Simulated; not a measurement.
Base system: Li in the bcc (W type) structure (space group Im-3m, No. 229).

Li is modelled in the cubic space group Im-3m (No. 229), the bcc (W type) structure, Pearson symbol cI2. Cell: a = b = c = 3.4343 Å, α = β = γ = 90.00°. Li on 2a is surrounded by 8 Li at 2.974 Å and 6 Li at 3.434 Å. (Neighbours: up to the widest gap in distance over summed covalent radii, below 1.35, at either atom.)
(The calculation used a cell of 1 atom; values per cell refer to that cell.)

The other end (x = 1) is Na in the bcc (W type) structure (space group Im-3m, No. 229): 36.24 Å³/atom, gap zero.

The values are results of DFT with PBEsol, PAW potentials and a 420 eV plane-wave cutoff, without spin-orbit coupling, not measurements.

Base values:

```
Quantity                         Result
-----------------------------  --------
Shortest interatomic distance  297.4 pm
```

Modification: a fraction x = 0.333 of the Li sites is given to Na, ordered in a cell of 3 atoms (starting symmetry I4/mmm) and fully relaxed.

Tabulated Pauling electronegativity and covalent radius: Li 0.98, 1.28 Å; Na 0.93, 1.66 Å.

Starting cell:

```
CELL_PARAMETERS angstrom
      0.00000    -3.71238     0.00000
      0.00000     0.00000    -3.71238
      5.56857     1.85619     1.85619
ATOMIC_POSITIONS crystal
  Li 0.00000 0.00000 0.00000
  Li 0.33333 0.33333 0.66667
  Na 0.66667 0.66667 0.33333
```

What happens to the shortest interatomic distance?

The shortest interatomic distance grows by 6.6 pm, from 297.4 pm to 304.0 pm.

How does this affect the mixing energy?

The mixing energy comes out as +0.03 eV/atom (to 0.01 eV only: unlike meshes or grids).

These are small ordered cells, not random alloys; other orderings at the same x differ. No phonon test of stability was made. Under x(Na) = 0.333, 3 atoms, I4/mmm the cell changed shape so far that it is another structure.
